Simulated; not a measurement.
Ti3Al, response to strain

Base system: Ti$_{3}$Al (space group P6_3/mmc, No. 194; a = 5.7556 Å, c = 4.6550 Å). Axes: x lies along a and z along c of the hexagonal cell.

Strains are applied to the cell and any free atomic positions relax; under biaxial strain the out-of-plane vector relaxes too; under stress the whole cell relaxes.

Levels (PAW): PBE (420 eV, spin-orbit coupling left out); r2SCAN (500 eV, scalar-relativistic without spin-orbit coupling).

The base cell above is that of PBE; each level relaxes its own structures.

Notes on the quantities. energy relative to the base: free energy F.

| case | energy relative to the base, PBE | energy relative to the base, r2SCAN |
|---|---|---|
| biaxial strain −4.07 %, plane normal [001], relaxed out of plane | +47 meV/atom | +49 meV/atom |
| biaxial strain −1.35 %, plane normal [001], relaxed out of plane | +4.7 meV/atom | +5.0 meV/atom |
| biaxial strain −1.30 %, plane normal [001], relaxed out of plane | +4.4 meV/atom | +4.6 meV/atom |
| isotropic strain −0.82 % | +3.7 meV/atom | +3.9 meV/atom |
| isotropic strain +0.49 % | +1.3 meV/atom | +1.3 meV/atom |
| isotropic strain +5.44 % | +137 meV/atom | +145 meV/atom |
| uniaxial strain ε_xx = −2.67 % | +7.4 meV/atom | +7.8 meV/atom |
| uniaxial strain ε_yy = −1.37 % | +1.9 meV/atom | +2.0 meV/atom |
| uniaxial strain ε_yy = −1.15 % | +1.3 meV/atom | +1.4 meV/atom |
| uniaxial strain ε_zz = −1.46 % | +2.6 meV/atom | +2.8 meV/atom |
| strain tensor (xx, yy, zz, yz, xz, xy) = (+0.03, +0.55, −0.98, −0.90, −0.57, −0.58) % | +2.9 meV/atom | +3.1 meV/atom |
| uniaxial stress, 1 GPa tension along x | +0.4 meV/atom | +0.3 meV/atom |

The two levels differ by at most about 7.8 meV/atom. Near ties aside, they put the cases in the same order.

Beyond what the load breaks, stability against distortions was not tested. All final runs are without spin polarisation.
